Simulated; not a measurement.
ZnS (zinc blende, F-43m); conventional cell a = 5.357 Å, b = 5.357 Å, c = 5.357 Å, α = 90.00°, β = 90.00°, γ = 90.00°.

Another polymorph of this substance is known too; which is more stable was not tested here. Dynamical quadrupoles are not included, which affects long acoustic waves in this non-centrosymmetric crystal.

Task: Estimate the lattice thermal conductivity at 250 K from the linearised phonon Boltzmann equation (three-phonon plus isotope scattering), PBEsol (third-order constants from a 54-atom supercell out to 4.9 Å, harmonic mesh 6×6×6, k mesh 6×6×6, scattering mesh 17×17×17).

Result: κ = 64 W/(m K). Four-phonon, boundary and defect scattering are left out; adding them would lower the computed value.

The program is a code for electronic structure.
